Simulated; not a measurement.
## ZnSnO3, point defects

Start from a 20-atom supercell of ZnSnO3 (space group R3c, No. 161) at its relaxed geometry.

```yaml
crystal:
  lattice:
    - [5.27804, 0.00000, 0.00000]
    - [0.00000, 6.09456, 4.66974]
    - [0.00000, -3.04728, 4.66974]
  atoms:
    - { symbol: Zn, position: [0.00000, 0.29504, 0.59008] }
    - { symbol: Zn, position: [0.50000, 0.79504, 0.09008] }
    - { symbol: Zn, position: [0.00000, 0.79504, 0.59008] }
    - { symbol: Zn, position: [0.50000, 0.29504, 0.09008] }
    - { symbol: Sn, position: [0.00000, 0.01258, 0.02515] }
    - { symbol: Sn, position: [0.50000, 0.51258, 0.52515] }
    - { symbol: Sn, position: [0.00000, 0.51258, 0.02515] }
    - { symbol: Sn, position: [0.50000, 0.01258, 0.52515] }
    - { symbol: O, position: [0.30259, 0.41879, 0.82388] }
    - { symbol: O, position: [0.80259, 0.91879, 0.32388] }
    - { symbol: O, position: [0.84185, 0.56324, 0.67944] }
    - { symbol: O, position: [0.34185, 0.06324, 0.17944] }
    - { symbol: O, position: [0.85555, 0.26065, 0.98203] }
    - { symbol: O, position: [0.35555, 0.76065, 0.48203] }
    - { symbol: O, position: [0.14445, 0.76065, 0.98203] }
    - { symbol: O, position: [0.64445, 0.26065, 0.48203] }
    - { symbol: O, position: [0.65815, 0.56324, 0.17944] }
    - { symbol: O, position: [0.15815, 0.06324, 0.67944] }
    - { symbol: O, position: [0.19741, 0.41879, 0.32388] }
    - { symbol: O, position: [0.69741, 0.91879, 0.82388] }
```

One neutral defect a cell, atoms relaxed at fixed cell.

Level of theory: PBEsol, no SOC, earlier PAW set.

```tsv
variant	pressure	gap of the supercell	largest displacement of a host atom from its site in the perfect cell
perfect supercell	0.0 GPa	1.24 eV	–
Zn on a O site (antisite)	[?]	0.25 eV	1.07 Å
O vacancy	0.0 GPa	[?]	[?]
Sn interstitial (started 1.83 Å from the nearest host atom)	25.5 GPa	1.08 eV	0.98 Å
```

### Question
What belongs in the blanks?

### Answer

- Zn on a O site (antisite), pressure: 10.1 GPa
- O vacancy, gap of the supercell: 1.58 eV
- O vacancy, largest displacement of a host atom from its site in the perfect cell: 0.38 Å

In so small a cell the defect repeats every few ångströms: this is an ordered compound, not a dilute defect. Starting moments died away, wholly or in part, for Zn on a O site (antisite), O vacancy and Sn interstitial (started 1.83 Å from the nearest host atom); another magnetic solution may exist.
